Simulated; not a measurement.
# Polytypes of AlAs

Each stacking of close-packed layers was relaxed in full (another structure type may lie lower); h and c name layers with hexagonal and cubic neighbours, and n counts the layers along c. The k-point meshes leave errors of the order of half a meV per atom in these differences.

Methods: PBE (plane waves to 420 eV, PAW); HSE06 (plane waves to 420 eV, PAW). Geometries and values that name no level are of the first. No spin–orbit coupling; PBE gaps are too small against experiment. HSE06 ran on meshes of its own (6×6×3); its edges and gaps are taken over the mesh and over extra points off it, mostly where PBE has its edges.

```csv
"polytype (h, c layers)",hexagonality (%),space group,a (Å),c/(n a),"E − E(3C), PBE (meV/atom)",PBE gap (eV),HSE06 gap (eV)
24R (hccccchc),25,R3m,4.048,0.8177,+1.2,–,–
24R (hcchhchc),50,R3m,4.046,0.8191,+2.5,–,–
24R (hccchhch),50,R3m,4.046,0.8191,+2.6,–,–
7H (hccchhh),57,P3m1,4.046,0.8195,+3.1,–,–
10H (hchhhchchc),60,P3m1,4.045,0.8196,+3.0,–,–
8H (hchhhchh),75,P6_3mc,4.044,0.8204,+4.0,–,–
2H (hh),100,P6_3mc,4.042,0.8218,?,–,2.37
```

Question: Some entries are withheld; supply them.

Answer: 
- 2H (hh), E − E(3C), PBE (meV/atom): +5.7
